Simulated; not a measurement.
```xyz
6
Lattice="0.0000 3.7304 3.7304 3.7304 0.0000 3.7304 3.7304 3.7304 0.0000" Properties=species:S:1:pos:R:3 pbc="T T T"
Si     1.8652     1.8652     1.8652
Si     0.0000     0.0000     0.0000
O      2.7978     2.7978     0.9326
O      2.7978     0.9326     2.7978
O      0.9326     0.9326     0.9326
O      0.9326     2.7978     2.7978
```

The cell is a database entry relaxed within its symmetry; it need not be the phase found at ambient conditions. Dynamical quadrupoles are not included in the interpolation of the phonons between the solved wave vectors.

Task: Is this relaxed cell dynamically stable according to harmonic phonons (finite displacements on a 4×4×4 mesh, PBE k mesh 8×8×8)? If not, where is the strongest instability?

Result: No. The softest mode is 86i cm⁻¹ at q = (0.000, 0.000, 0.000) in fractions of the reciprocal vectors of this cell. The zone-boundary point (0, 0, −0.5) is practically tied with it, also at 86i cm⁻¹, so the order of the two is not significant. In all, 58 of the 64 wave vectors of the mesh carry a mode beyond 15i cm⁻¹.
